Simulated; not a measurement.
Bader charge (e) of the atoms of the slab's upper half, from the top down, for a constructed model of the (100) surface of fcc Rh, a pseudomorphic layer of Mo in the host's stacking (bottom of the slab: a bare face, its two planes held).

Calculation: PBE (plane waves to 420 eV, PAW).

Slab: 7 atoms, 12.0 Å thick at the start; k 14x14x1, smearing 0.1 eV, dipole-corrected; 2 atoms held, the rest relaxed; symmetry of the start imposed; no spin, no spin-orbit, no U. It is one candidate, not shown to be the stable structure of the face.

| atom | depth (Å) | Bader charge (e) |
|---|---|---|
| Mo7 | 0.00 | 0.29 |
| Rh6 | 1.91 | -0.28 |
| Rh5 | 3.89 | -0.01 |
| Rh4 | 5.77 | 0.01 |
